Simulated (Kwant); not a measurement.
Model: Hückel tight-binding model, one pz orbital an atom, one spin, coherent transport at 0 K (Kwant). Conductance is in e²/h.

Model system: π system c1ccncc1 between two chain leads. The π system is taken as planar. Atoms are numbered from 0 in the order of the SMILES. Site energies (eV, carbon 0): [0.0, 0.0, 0.0, -1.35, 0.0, 0.0]. Bonds (i, j, β in eV): (0,1,-2.7) (1,2,-2.7) (2,3,-2.7) (3,4,-2.7) (4,5,-2.7) (5,0,-2.7). Leads: chains of hopping −4.1 eV, joined by −0.81 eV to atoms 0 and 1.

Site energies and bond integrals are typed Hückel values.

Sweep values stay those of the base run.

One input was changed, with this effect: transmission at E = 0 0.0035 → < 1e-12.

**Question.** Which change was it?
(A) contacts moved from atoms [0, 1] to [0, 2]
(B) contacts moved from atoms [0, 1] to [1, 2]
(C) contacts moved from atoms [0, 1] to [2, 4]
(D) contacts moved from atoms [0, 1] to [1, 4]
(E) contacts moved from atoms [0, 1] to [1, 5]

**Answer.** E, contacts moved from atoms [0, 1] to [1, 5]
